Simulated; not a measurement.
## RuO2, pressure series

Start from RuO₂ in the rutile structure (space group P4_2/mnm, No. 136).

```cif
data_O4Ru2
_chemical_formula_sum 'Ru2 O4'
_space_group_name_H-M_alt 'P 1'
_space_group_IT_number 1
_cell_length_a 4.52339
_cell_length_b 4.52339
_cell_length_c 3.11902
_cell_angle_alpha 90.000
_cell_angle_beta 90.000
_cell_angle_gamma 90.000
loop_
_space_group_symop_operation_xyz
  'x, y, z'
loop_
_atom_site_label
_atom_site_type_symbol
_atom_site_fract_x
_atom_site_fract_y
_atom_site_fract_z
_atom_site_occupancy
Ru1 Ru 0.50000 0.50000 0.50000 1
Ru2 Ru 0.00000 0.00000 0.00000 1
O1 O 0.80567 0.80567 0.50000 1
O2 O 0.30567 0.69433 0.00000 1
O3 O 0.69433 0.30567 0.00000 1
O4 O 0.19433 0.19433 0.50000 1
```

Cell and atoms are relaxed at each pressure.

Levels (PAW): PBE (420 eV, without spin-orbit coupling); r2SCAN (500 eV, no SOC).

The base cell above is that of PBE; each level relaxes its own structures.

```tsv
case	shortest interatomic distance, PBE	shortest interatomic distance, r2SCAN
pressure −2 GPa	3.707 bohr	3.666 bohr
pressure −1 GPa	3.701 bohr	3.660 bohr
pressure 3 GPa	3.678 bohr	3.641 bohr
pressure 7 GPa	3.657 bohr	…
pressure 15 GPa	3.620 bohr	3.591 bohr
pressure 30 GPa	3.563 bohr	…
pressure 50 GPa	3.503 bohr	…
pressure 75 GPa	3.443 bohr	…
pressure 100 GPa	3.395 bohr	3.382 bohr
```

**Question.** What belongs in the blanks?

**Answer.** 
- pressure 7 GPa, shortest interatomic distance, r2SCAN: 3.623 bohr
- pressure 30 GPa, shortest interatomic distance, r2SCAN: 3.539 bohr
- pressure 50 GPa, shortest interatomic distance, r2SCAN: 3.484 bohr
- pressure 75 GPa, shortest interatomic distance, r2SCAN: 3.428 bohr

PBE lies above r2SCAN in every row, by 0.013 bohr to 0.042 bohr. They put the cases in the same order.

Load acts through the strain it causes; cell and atoms are relaxed under it. Whether these cells are dynamically stable was not tested. No other phases were tried under pressure. Starting moments died away, wholly or in part, for the base; another magnetic solution may exist. No Hubbard U is applied, and correlation can decide whether such a compound is a metal. The final runs are not spin-polarised.
